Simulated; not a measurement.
Consider RuSi (space group P2_13, No. 198; a = 4.7361 Å). Axes: x, y, z lie along the cube axes.

(Cell as relaxed with PBE.)

Levels (PAW, earlier PAW set): PBE (420 eV, without spin-orbit coupling); r2SCAN (500 eV, spin-orbit coupling left out).

Each level relaxes its own structure.

```json
[
 {"base": "volume per atom", "PBE": "13.28 Å³", "r2SCAN": "13.03 Å³"},
 {"base": "lattice parameter a", "PBE": "8.950 bohr", "r2SCAN": "8.894 bohr"},
 {"base": "band gap", "PBE": "0.23 eV", "r2SCAN": "0.31 eV"}
]
```

One thing is altered: the symmetric strain tensor [-0.0012 -0.0134 -0.0003; -0.0134 0.0314 0.0049; -0.0003 0.0049 0.0143]; the atoms relax in the strained cell.

| quantity | PBE | r2SCAN |
|---|---|---|
| valley order (the lowest conduction-band minima on the path, energy above the VBM, named in the base's zone) | a point along [1-10], about 0.5 Å⁻¹ from Γ 0.12 eV; a point along [10-1], about 0.5 Å⁻¹ from Γ 0.12 eV; X along [100] 0.13 eV; a point along [1-1-1], about 0.6 Å⁻¹ from Γ 0.17 eV | a point along [10-1], about 0.5 Å⁻¹ from Γ 0.20 eV; a point along [1-10], about 0.5 Å⁻¹ from Γ 0.21 eV; X along [100] 0.22 eV; a point along [001], about 0.5 Å⁻¹ from Γ 0.24 eV |
| shift of the gap caused by the change | -0.12 eV | -0.12 eV |
| stress (xx, yy, zz, yz, xz, xy; compression positive) | (-6.15, -9.49, -7.96, -1.16, 0.05, 3.23) GPa | (-6.42, -10.29, -8.54, -1.27, 0.06, 3.57) GPa |

At both levels the three lowest valleys, along [1-10], along [10-1] and at X along [100], lie within about 0.02 eV of one another, too close for their order to mean anything; the two levels agree on the shift of the gap caused by the change. Neither level is exact; r2SCAN is the comparison here, not a measurement.

No phonon test of stability was made. A zero or small gap of RuSi and RuSi under strain tensor (xx, yy, zz, yz, xz, xy) = (−0.12, +3.14, +1.43, +0.49, −0.04, −1.34) % can be the functional's error rather than a property of the material.
